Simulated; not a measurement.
The reference is ZnGeP2 in the chalcopyrite structure (space group I-42d, No. 122; a = 5.424 Å, c = 10.710 Å). Axes: x, y, z lie along a, b, c of the conventional cell.

Perturbation: compressive biaxial strain of 1.90 % in the plane normal to [001], as in epitaxy on a mismatched substrate; the out-of-plane cell vector and the atoms relax.

Levels (PAW, earlier PAW set): PBEsol (420 eV, without spin-orbit coupling); HSE06 (420 eV, spin-orbit coupling left out); PBEsol+SOC (420 eV, with spin-orbit coupling).

One geometry, relaxed with PBEsol, under each level:

The valence-band top lists the three highest levels at Γ (Kramers pairs under SOC), from the VBM.

```csv
level,band gap,lowest conduction level above the VBM at special points,valence-band top at Γ,pressure
PBEsol,0.97 eV,M 1.09 eV; X 1.16 eV; S₀ 1.20 eV; Γ 1.37 eV,"0.00, 0.00, -0.14 eV",1.82 GPa
HSE06,(withheld),(withheld),–,–
PBEsol+SOC,0.94 eV,M 1.06 eV; X 1.14 eV; S₀ 1.17 eV; S 1.17 eV,"0.00, -0.04, -0.17 eV",1.81 GPa
```

Problem. Give the withheld HSE06 results.

Solution. 
- HSE06, band gap: 1.73 eV
- HSE06, lowest conduction level above the VBM at special points: M 1.88 eV; X 2.05 eV; S₀ 1.99 eV; Γ 2.13 eV

Single points use the geometry relaxed with PBEsol. The hybrid gap comes from the SCF mesh plus the semilocal run's edge points and a few special points and is an upper bound. Differences between runs with and without spin-orbit coupling are approximate. Stability against distortions was not tested.
